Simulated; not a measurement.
A structure of SnS2 on hBN (SnS2 octahedral (1T); layers strained to one cell) off equilibrium:

```xyz
65
Lattice="10.9357 0.0000 0.0000 -5.4678 9.4706 0.0000 0.0000 0.0000 24.4100" Properties=species:S:1:pos:R:3 pbc="T T T"
B     -2.5900     9.1383     9.0000
B     -0.8633     5.1507     9.0000
B     -0.5756     7.6429     9.0000
B      5.1801     0.6646     9.0000
B      0.8633     1.1630     9.0000
B      1.1511     3.6553     9.0000
B      1.4389     6.1476     9.0000
B      1.7267     8.6398     9.0000
B      3.1656     2.1600     9.0000
B      3.4534     4.6522     9.0000
B      3.7412     7.1445     9.0000
B      9.4968     0.1661     9.0000
B      5.4678     3.1569     9.0000
B      5.7556     5.6491     9.0000
B      6.0434     8.1414     9.0000
B      7.4823     1.6615     9.0000
B      7.7701     4.1538     9.0000
B     -2.8778     6.6460     9.0000
B     -1.1511     2.6584     9.0000
N     -2.0145     7.8091     9.0000
N     -0.2878     3.8215     9.0000
N      0.0000     6.3137     9.0000
N      0.2878     8.8060     9.0000
N     -4.0289     9.3044     9.0000
N      1.7267     2.3261     9.0000
N      2.0145     4.8184     9.0000
N      2.3022     7.3106     9.0000
N      3.7412     0.8307     9.0000
N      4.0289     3.3230     9.0000
N      4.3167     5.8153     9.0000
N      4.6045     8.3075     9.0000
N      6.0434     1.8277     9.0000
N      6.3312     4.3199     9.0000
N      6.6190     6.8122     9.0000
N      8.0579     0.3323     9.0000
N      8.3457     2.8246     9.0000
N     -2.3023     5.3168     9.0000
N     -0.5756     1.3292     9.0000
S      1.8226     3.1569    12.4500
S      0.0000     6.3137    12.4500
S      3.6452     0.0000    12.4500
S      5.4678     3.1569    12.4500
S      3.6452     6.3137    12.4500
S      7.2905     0.0000    12.4500
S     -1.8226     3.1569    12.4500
S     -3.6452     6.3137    12.4500
S      0.0000     0.0000    12.4500
Sn     0.0000     2.1046    13.9300
Sn    -1.8226     5.2614    13.9300
Sn    -3.6452     8.4183    13.9300
Sn     3.6452     2.1046    13.9300
Sn     1.8226     5.2614    13.9300
Sn     0.0000     8.4183    13.9300
Sn     7.2905     2.1046    13.9300
Sn     5.4678     5.2614    13.9300
Sn     3.6452     8.4183    13.9300
S      0.0000     4.2092    15.4100
S     -1.8226     7.3660    15.4100
S      1.8226     1.0523    15.4100
S      3.6452     4.2092    15.4100
S      1.8226     7.3660    15.4100
S      5.4678     1.0523    15.4100
S      7.2905     4.2092    15.4100
S      5.4678     7.3660    15.4100
S      9.1131     1.0523    15.4100
```

The numbers are results of PBE+D3(BJ) (plane waves to 420 eV, PAW), not measurements. Scalar-relativistic, without spin–orbit coupling. Its k-point mesh 3×3×1, Fermi–Dirac width 0.01 eV. A dipole correction is on.

Question: What forces act on the atoms (eV/Å, in the order given)?

Answer: 
```tsv
atom	Fx	Fy	Fz
B1	0.005	0.008	0.034
B2	0.013	0.015	0.022
B3	0.007	-0.019	0.022
B4	-0.011	0.005	0.029
B5	0.005	0.009	0.027
B6	0.003	-0.013	0.037
B7	-0.019	0.004	0.022
B8	0.009	0.009	0.037
B9	-0.004	-0.006	0.014
B10	0.010	0.007	0.029
B11	0.004	-0.008	0.034
B12	-0.010	0.000	0.027
B13	0.000	0.000	0.049
B14	-0.003	0.007	0.014
B15	0.005	-0.009	0.027
B16	0.008	-0.001	0.014
B17	0.001	-0.012	0.029
B18	-0.013	0.004	0.037
B19	-0.009	0.000	0.034
N20	-0.002	-0.004	0.013
N21	0.004	0.001	0.013
N22	0.000	0.000	-0.091
N23	-0.007	-0.005	0.017
N24	0.009	-0.006	0.004
N25	-0.005	-0.015	-0.045
N26	-0.001	0.008	0.017
N27	-0.003	0.003	0.013
N28	0.004	0.018	-0.044
N29	-0.010	-0.001	0.001
N30	0.014	-0.012	-0.044
N31	-0.010	-0.005	0.004
N32	0.005	-0.008	0.001
N33	0.004	0.009	0.001
N34	-0.011	0.012	-0.045
N35	0.016	0.004	-0.045
N36	-0.017	-0.006	-0.044
N37	0.007	-0.003	0.017
N38	0.001	0.011	0.004
S39	0.003	0.016	-0.128
S40	0.000	0.000	-0.116
S41	-0.002	-0.010	-0.128
S42	0.000	0.000	-0.133
S43	-0.008	0.007	-0.128
S44	-0.015	-0.006	-0.128
S45	0.010	0.003	-0.128
S46	0.013	-0.010	-0.128
S47	0.000	0.000	-0.136
Sn48	-0.002	0.004	-0.018
Sn49	0.001	0.004	-0.016
Sn50	0.005	0.000	-0.018
Sn51	0.001	0.000	-0.017
Sn52	-0.004	-0.001	-0.016
Sn53	0.003	-0.003	-0.016
Sn54	0.000	0.001	-0.017
Sn55	-0.001	-0.001	-0.017
Sn56	-0.003	-0.004	-0.018
S57	0.000	-0.003	0.118
S58	-0.003	0.001	0.118
S59	0.000	0.002	0.111
S60	0.004	0.000	0.113
S61	0.002	0.002	0.118
S62	-0.002	0.003	0.113
S63	-0.002	-0.004	0.113
S64	0.002	0.000	0.111
S65	-0.001	-0.001	0.111
```
